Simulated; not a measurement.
# Effect of pressure 7.5 GPa on YNi2B2C

Consider YNi2B2C (space group I4/mmm, No. 139; a = 3.502 Å, c = 10.330 Å; non-magnetic; a cell from a computed database, its experimental status unchecked).

Modification: cell and atoms relaxed at a pressure of 7.5 GPa.

Level of theory: Kohn–Sham DFT with the PBEsol functional, run with PAW and 420 eV plane waves, no spin-orbit coupling. Settings: 15×15×15 k-points, 0.05 eV Fermi–Dirac smearing.

The volume per atom falls by 0.36 Å³ to 10.19 Å³ and the density goes up by 0.22 g/cm³, from 6.29 g/cm³ to 6.51 g/cm³. The lattice parameter a shrinks by 0.0385 Å, from 3.502 Å to 3.463 Å and the c/a ratio drops by 0.005 to 2.945. The shortest interatomic distance drops by 0.011 Å, from 1.492 Å to 1.481 Å and the enthalpy H = E + PV relative to the base's energy comes out as +0.49 eV/atom. The band gap remains zero.

Final structure:

```
CELL_PARAMETERS angstrom
     -1.73153     1.73153     5.09953
      1.73153    -1.73153     5.09953
      1.73153     1.73153    -5.09953
ATOMIC_POSITIONS crystal
  Y  0.50000 0.50000 0.00000
  Ni 0.75000 0.25000 0.50000
  Ni 0.25000 0.75000 0.50000
  B  0.14523 0.14523 0.00000
  B  0.85477 0.85477 0.00000
  C  0.00000 0.00000 0.00000
```

Cost of the whole job for the changed cell (relaxation, final SCF and bands): about 6 core-minutes (a rough figure).

Load acts through the strain it causes; cell and atoms are relaxed under it. Whether these cells are dynamically stable was not tested. Competing high-pressure phases were not computed. Starting moments died away, wholly or in part, for the base; another magnetic solution may exist. The final runs are not spin-polarised. An odd electron count without spin: YNi2B2C.
